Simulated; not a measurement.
**Cohesive energy of zinc-blende InN (metastable phase) at several levels of theory**

No measured value is used here.

```
level (code)           value (eV/atom)  cell (Å³/atom)
---------------------  ---------------  --------------
LDA                      4.60           15.07
PBE                      3.67           16.09
PBE-D3(BJ)               3.92           15.75
r²SCAN                   3.68           15.62
PBE0               (withheld)           15.46
r²SCAN0                  3.48           15.25
Hartree–Fock       (withheld)           15.53
```

Complete the blanks.


- PBE0, value (eV/atom): 3.52
- Hartree–Fock, value (eV/atom): 1.61

Free atoms are spin-polarised, in the lowest state found; at levels without +SOC their spin–orbit coupling is left out.  Density-functional levels without +SOC have no spin–orbit coupling, which shifts binding energies of heavy elements. Each level is taken at its own relaxed cell. Cutoffs and k meshes differ between the levels. The program's density-functional and Hartree–Fock values are scalar-relativistic unless marked +SOC, with PAW data made under PBE.
